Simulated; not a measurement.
# A computed series for Lu: response to strain

The reference is Lu in the hcp (Mg type) structure (space group P6_3/mmc, No. 194; a = 3.5062 Å, c = 5.4820 Å; relaxed with 0.1 eV smearing). Axes: x lies along a and z along c of the hexagonal cell.

Strains are applied to the cell and any free atomic positions relax.

Level of theory: PBE (plane waves to 420 eV, PAW, without spin-orbit coupling).

Notes on the quantities. energy relative to the base: free energy F.

| variant | energy relative to the base | volume per atom |
|---|---|---|
| base | 0 meV/atom | 29.18 Å³ |
| tensor shear ε_xz = +1.14 % | +1.5 meV/atom | 29.18 Å³ |
| tensor shear ε_xz = +1.43 % | +2.3 meV/atom | 29.18 Å³ |
| tensor shear ε_xz = +1.71 % | +3.3 meV/atom | 29.17 Å³ |
| tensor shear ε_xz = +2.00 % | +4.5 meV/atom | 29.17 Å³ |
| tensor shear ε_xz = +0.29 % | +0.1 meV/atom | 29.18 Å³ |
| tensor shear ε_xz = +0.57 % | +0.4 meV/atom | 29.18 Å³ |
| tensor shear ε_xz = +0.86 % | +0.8 meV/atom | 29.18 Å³ |

No phonon test of stability was made.

The program is an electronic-structure code.
